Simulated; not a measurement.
**VN: response to strain**

Take VN in the rock salt structure (space group Fm-3m, No. 225) as the base.

```yaml
crystal:
  lattice:
    - [0.00000, 2.03658, 2.03658]
    - [2.03658, 0.00000, 2.03658]
    - [2.03658, 2.03658, 0.00000]
  atoms:
    - { symbol: N, position: [0.00000, 0.00000, 0.00000] }
    - { symbol: V, position: [0.50000, 0.50000, 0.50000] }
```

Cartesian axes are those of the cell as printed.

Strains are applied to the cell and any free atomic positions relax; under biaxial strain the out-of-plane vector relaxes too.

All numbers come from PBEsol, PAW, 420 eV (no spin-orbit coupling).

Candidates:
(a) biaxial strain +0.30 %, plane normal [111], relaxed out of plane
(b) biaxial strain +3.42 %, plane normal [001], relaxed out of plane
(c) biaxial strain +2.29 %, plane normal [001], relaxed out of plane

Notes on the quantities. energy relative to the base: free energy F.

Order them by energy relative to the base, highest first.

(b) biaxial strain +3.42 %, plane normal [001], relaxed out of plane (+42 meV/atom), (c) biaxial strain +2.29 %, plane normal [001], relaxed out of plane (+20 meV/atom), (a) biaxial strain +0.30 %, plane normal [111], relaxed out of plane (+0.2 meV/atom)

Without a gap, meshes like the base's 20×20×20 leave anisotropic stresses uncertain by several tenths of a GPa, and small strain energies with them. No phonon test of stability was made. Seeded moments were not kept for the base. The final runs are not spin-polarised.
